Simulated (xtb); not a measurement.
xtb 6.7.1, GFN1-xTB: Zr(NEt2)(H)3 (CC[N]([ZrH3])CC), 19 atoms. The geometry is a generated start, not checked to be a minimum at this level.

```json
{
  "method": "GFN1-xTB",
  "--acc": "1 (default)",
  "--etemp (K)": "300 (default)",
  "detailed input (--input)": "none: ANC optimiser, Lindh (1995) Hessian, microcycle=20, maxdispl=1.0, hlow=0.01 (default)",
  "basis_functions": "56",
  "valence_electrons": "38"
}
```

```xyz
19

Zr    -1.7548    -0.5284    -1.2699
N     -0.1939     0.0297    -0.0824
C      1.0428    -0.6805    -0.3805
C      1.8256     0.0577    -1.4695
C     -0.5888    -0.0502     1.3203
C     -0.2509     1.2613     2.0442
H      1.6748    -0.7477     0.5201
H      0.8239    -1.7275    -0.7242
H      2.6986    -0.5189    -1.7756
H      1.1727     0.2218    -2.3344
H      2.1553     1.0249    -1.0883
H     -1.6919    -0.2065     1.3812
H     -0.0875    -0.8935     1.8309
H     -0.7538     2.0818     1.5330
H     -0.5744     1.2303     3.0813
H      0.8231     1.4370     2.0134
H     -3.0326     0.7707    -0.8842
H     -2.1351    -2.2664    -0.6828
H     -1.1530    -0.4957    -3.0327
```

Charge 0 and multiplicity 1 are set for this test and not shown to be the ground state.

The structure is relaxed from this start with --opt LEVEL for the levels crude, sloppy, loose, lax, normal, tight, vtight, extreme, once each. Up to the end of the extreme run atoms move by at most 0.96 Å along an axis.

Task: Choose the cheapest level whose final energy lies within 20 meV of that of extreme.

Result: sloppy: 16 cycles against 45, ending 7.7 meV above.

```json
[
 {"level": "crude", "cycles": "8", "energy above the extreme run (meV)": "41", "gradient norm (eV/Å)": "0.39"},
 {"level": "sloppy", "cycles": "16", "energy above the extreme run (meV)": "7.7", "gradient norm (eV/Å)": "0.20"},
 {"level": "loose", "cycles": "19", "energy above the extreme run (meV)": "3.6", "gradient norm (eV/Å)": "0.16"},
 {"level": "lax", "cycles": "22", "energy above the extreme run (meV)": "1.8", "gradient norm (eV/Å)": "0.056"},
 {"level": "normal", "cycles": "29", "energy above the extreme run (meV)": "0.17", "gradient norm (eV/Å)": "0.017"},
 {"level": "tight", "cycles": "33", "energy above the extreme run (meV)": "0.032", "gradient norm (eV/Å)": "0.0054"},
 {"level": "vtight", "cycles": "37", "energy above the extreme run (meV)": "0.016", "gradient norm (eV/Å)": "0.0032"},
 {"level": "extreme", "cycles": "45", "energy above the extreme run (meV)": "—", "gradient norm (eV/Å)": "0.0024"}
]
```
